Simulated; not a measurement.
```
Ni
1.0
    2.48866     0.00000     0.00000
   -1.24433     2.15524     0.00000
    0.00000     0.00000    36.68584
Ni
18
Direct
  0.00000   0.00000   0.00015
  0.66667   0.33333   0.05567
  0.33333   0.66667   0.11100
  0.00000   0.00000   0.16651
  0.33333   0.66667   0.22220
  0.00000   0.00000   0.27780
  0.33333   0.66667   0.33349
  0.00000   0.00000   0.38900
  0.66667   0.33333   0.44433
  0.33333   0.66667   0.49985
  0.66667   0.33333   0.55553
  0.33333   0.66667   0.61114
  0.66667   0.33333   0.66682
  0.33333   0.66667   0.72233
  0.00000   0.00000   0.77767
  0.66667   0.33333   0.83318
  0.00000   0.00000   0.88886
  0.66667   0.33333   0.94447
```
Starting moments (μB, in the order of the record's atoms Ni Ni Ni Ni Ni Ni Ni Ni Ni Ni Ni Ni Ni Ni Ni Ni Ni Ni): 0.7 0.7 0.7 0.7 0.7 0.7 0.7 0.7 0.7 0.7 0.7 0.7 0.7 0.7 0.7 0.7 0.7 0.7.

Calculation: PBE (plane waves to 420 eV, PAW). Spin–orbit coupling is left out. Its k-point mesh 27×27×3, Fermi–Dirac width 0.1 eV.

### Question
Which polytype is this, and how does it compare with the cubic form?

### Answer
Ni 18R (hcchhh), stacking ACBABABACBCBCBACAC, hexagonality 67 %, space group R-3m (a stacking that need not occur in nature; started ferromagnetic); +17 meV/atom against 3C, layer spacing over a = 0.8190 (ideal 0.8165).
